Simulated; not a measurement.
Consider WS$_{2}$ in the 2H-MoS2 type structure (space group P6_3/mmc, No. 194; a = 3.170 Å, c = 12.492 Å; layered, stacked along the Cartesian z axis).

Level of theory: r2SCAN+rVV10 (PAW; 500 eV plane waves; no spin-orbit coupling).

One change was made to it. Results:

```json
[
 {"quantity": "volume per atom", "base": "18.12 Å³", "after": "18.07 Å³"},
 {"quantity": "c/a ratio", "base": "3.941", "after": "3.919"}
]
```

Q: Which of these changes matches the shifts?
A) S → Ru
B) S → Si
C) W → Mo

A: C, W → Mo. For comparison, the volume per atom in the other runs: S → Si gives 14.23 Å³; S → Ru gives 14.21 Å³.

Stability against distortions was not tested. As relaxed here, WSi2 and Ru2W are hypothetical phases, not in the database extracts checked. The final runs are not spin-polarised. Both collapsed on relaxing and left the parent's bonding, though they kept its space group: W has 12 near neighbours in each, against 6 in WS2. WSi2 has a high density of states at the Fermi level and may be magnetic at this level.
